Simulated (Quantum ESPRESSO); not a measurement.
## A worked fit of the pressure against the volume, with one run withheld: SiO2 (P3_221, 9 atoms in the cell)

```xyz
9
Lattice="4.8703 0.0000 0.0000 -2.4352 4.2178 0.0000 0.0000 0.0000 5.3806" Properties=species:S:1:pos:R:3 pbc="T T T"
Si    -1.1416     1.9773     1.7935
Si     1.2936     2.2405     0.0000
Si     2.2832     0.0000     3.5871
O     -1.0772     3.0851     2.9476
O      0.3020     1.7424     1.1541
O      0.7752     3.6082     4.7411
O      3.2104     0.6096     2.4330
O      1.3579     1.1327     4.2265
O      2.7372     2.4755     0.6395
```

Computed with PBEsol, GBRV 1.5 ultrasoft (PBESOL) pseudopotentials (plane waves; Quantum ESPRESSO).

Base settings: ecutwfc = 40 Ry; ecutrho = 200 Ry; occupations = fixed; potentials = {Si: si_pbesol_v1.uspp.F.UPF, O: o_pbesol_v1.2.uspp.F.UPF}; K_POINTS = automatic 6 6 5 0 0 0; nbnd = 30; conv_thr = 1e-08 Ry; mixing_beta = 0.4.

The starting cell comes from a database of computed structures (which also holds hypothetical and non-ambient phases and stackings), without a prior relaxation at this level. Its lattice was rescaled by a random factor within 2.5 % of one. In the cell shown, with a pressure of about 9 GPa the cell is away from its equilibrium volume at this level.

Murnaghan's equation with B′ set to 4 (a common value, assumed and not fitted) makes the pressure a straight line in x = (V₁/V)⁴, here with V₁ = 12.281 Å³/atom: P = a + b·x. The rows are the cell shown with its lattice scaled (for instance lattice scaled by 0.97, lattice scaled by 0.985, lattice scaled by 1.015, lattice scaled by 1.03); fractional positions and shape were held. Pulay stress at this cutoff, if any, shifts all pressures roughly alike and V₀ with them.

```
volume (Å³/atom)  (V₁/V)⁴  pressure (GPa)
----------------  -------  --------------
13.420             0.7013           -7.71
12.842             0.8364           -0.12
12.281             1.0000            9.12
11.737             1.1987               ?
11.209             1.4410           33.74
```

Fit the line to the 4 rows given and predict the withheld one.

Means: x̄ = 0.99467, ȳ = 8.7575. Σ(x − x̄)(y − ȳ) = 17.39 and Σ(x − x̄)² = 0.3104, so b = 56.03 and a = ȳ − b·x̄ = -46.974; P = 0 at x₀ = −a/b = 0.8384, so V₀ = V₁·x₀^(−1/4) = 12.83 Å³/atom and B₀ = 4·b·x₀ = 188 GPa (for B′ = 4 and held positions; this is α-quartz, which really compresses mostly by turning its SiO₄ tetrahedra, while scaling at held fractional positions shortens the stiff Si–O bonds, so this B₀ is several times too high for the relaxed crystal). The largest residual of the fitted rows is 0.064. At x = 1.1987 the line gives 20.19 GPa. The run gave 20.29 GPa, a miss of 0.10 GPa. The rows were chosen because the form fits them, the withheld one included, so this shows the method and is no test of the form.

Left out of this page: 5 runs of the series outside the window shown, repeating another row's setting, or not comparable.
